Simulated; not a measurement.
## Antifluorite Na2O: how far can PBE be trusted?

Programs: an electronic-structure code.

### Question
For which of these properties of antifluorite Na2O does PBE miss the measurement, in which direction and by how much: lattice constant a, cohesive energy?

### Answer
PBE is well off the measurement for the lattice constant a (+0.74 %). It does well for the cohesive energy (-0.09 eV/atom).

```tsv
property	PBE	LDA	HSE06	PBE0	r²SCAN0	reference	PBE less reference
lattice parameter a (Å)	5.591	5.405	5.508	5.508	5.454	5.55*	+0.74 %
bulk modulus (GPa)	45.4	57.1	51.7	51.8	56.5	–	–
cohesive energy (eV/atom)	2.96	3.51	2.81	2.81	2.86	3.05 ± 0.03	-0.09 eV/atom
band gap (eV), at the measured cell	1.98	1.89	3.37	4.07	4.41	–	–
```

Where no measured value is used, PBE differs from HSE06 by -12.2 % in the bulk modulus; from HSE06 by -1.39 eV in the band gap.

A star marks values at room or unstated temperature without corrections; heat and zero-point motion as a rule enlarge cells and lower moduli and gaps.

Called good within 0.10 eV/atom for the cohesive energy (and 5 % of it).

Called well off beyond 0.50 eV/atom for the cohesive energy (bounds picked here from the quality of each reference); against an uncorrected reference the lattice constant a is called beyond 0.5 % where a correction would as a rule widen the miss, else beyond 3 %.

Free atoms are spin-polarised, in the lowest state found; at levels without +SOC their spin–orbit coupling is left out.

Differences are worked out from the printed values.

The references are measured values: lattice constant a room temperature, cohesive energy derived from tabulated measurements.

Unless a row names a cell, each level is at its own relaxed cell.

Density-functional gaps are differences of (generalised) Kohn–Sham levels.

The program's density-functional and Hartree–Fock values are scalar-relativistic unless marked +SOC, with PAW data made under PBE.

References as tabulated in Shukla et al. (1998), arXiv:cond-mat/9803380. Worked out here from the CRC Handbook's enthalpies at 298 K, with a Debye model for the thermal and zero-point parts: Na2O.
